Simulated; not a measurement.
**W: response to strain**

Take W in the bcc (W type) structure (space group Im-3m, No. 229; a = 3.1688 Å; relaxed with 0.1 eV smearing) as the base. Axes: x, y, z lie along the cube axes.

Strains are applied to the cell and any free atomic positions relax.

Calculations: r2SCAN (PAW; 500 eV plane waves; no SOC).

Candidates:
(a) tensor shear ε_xy = +0.86 %
(b) tensor shear ε_xy = +1.71 %
(c) tensor shear ε_xy = +0.57 %
(d) tensor shear ε_xy = +2.00 %
(e) tensor shear ε_xy = +1.14 %

Notes on the quantities. energy relative to the base: free energy F.

Question: By how much does each strain raise the energy relative to the base, in meV/atom? List them from the lowest.

Answer: (c) tensor shear ε_xy = +0.57 % (+1.0 meV/atom), (a) tensor shear ε_xy = +0.86 % (+2.2 meV/atom), (e) tensor shear ε_xy = +1.14 % (+3.9 meV/atom), (b) tensor shear ε_xy = +1.71 % (+8.8 meV/atom), (d) tensor shear ε_xy = +2.00 % (+12 meV/atom)

No phonon test of stability was made. All final runs are without spin polarisation.
